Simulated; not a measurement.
The starting structures come from a database of crystals and need not be the phases stable at ambient conditions.

 Where the default PAW files enter, the runs use the earlier of the program's two default sets.

Given:

```
CdTe
1.0
    4.67575     0.00000     0.00000
    2.29233     4.07528     0.00000
    0.00000     0.00000     7.63690
Cd Te
2 2
Cartesian
  1.05587   0.61753   0.00130
  5.91221   3.45775   3.81975
  5.69857   3.33280   0.95331
  1.26951   0.74247   4.77176
```

Space group of this cell: Cmc2_1. The cell is taken as given; by r2SCAN its mean pressure is -1.2 GPa.

The numbers are results of r2SCAN (plane waves, PAW), not measurements.

The current runs along the normal of the first two printed vectors; no spin-orbit coupling. Scaled by the factor s: all lengths (ions clamped). Meshes 8×8×4 and 8×8 across the current in all rows.

```
s     mean pressure (GPa)  band gap (eV)
----  -------------------  -------------
0.98                  1.2              ?
1.00                 -1.2           1.10
1.02                 -3.0           0.91
```

Question: Take the slope of the band gap against ln s from the two given rows, extrapolate to s = 0.98, and say what the run there gives.

Answer: Slope = (0.91 − 1.10) / ln 1.02 = -9.59 eV. The line gives 1.10 + (-9.59) × ln 0.98 = 1.29 eV. The run gives 1.31 eV, which agrees with the line within the rounding of the gaps.
